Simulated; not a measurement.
```
CELL_PARAMETERS angstrom
      4.68778     0.00000     0.00000
     -2.34389     4.05974     0.00000
      0.00000     0.00000    26.85587
ATOMIC_POSITIONS crystal
  In 0.00000 0.00000 0.00001
  Sb 0.00000 0.00000 0.10748
  In 0.66667 0.33333 0.14326
  Sb 0.66667 0.33333 0.25012
  In 0.33333 0.66667 0.28586
  Sb 0.33333 0.66667 0.39281
  In 0.00000 0.00000 0.42856
  Sb 0.00000 0.00000 0.53551
  In 0.66667 0.33333 0.57125
  Sb 0.66667 0.33333 0.67815
  In 0.33333 0.66667 0.71406
  Sb 0.33333 0.66667 0.82154
  In 0.66667 0.33333 0.85731
  Sb 0.66667 0.33333 0.96411
```

These are PBE (plane waves to 420 eV, PAW) values and carry that method's errors. No spin–orbit coupling; with elements this heavy it can move edges by tenths of an eV. Its k-point mesh 12×12×2, Fermi–Dirac width 0.01 eV.

Question: Which polytype is this, and how does it compare with the cubic form?

Answer: InSb 7H (hcccchc), stacking ACBACBC, hexagonality 29 %, space group P3m1 (a stacking that need not occur in nature); +3.1 meV/atom against 3C, layer spacing over a = 0.8184 (ideal 0.8165).
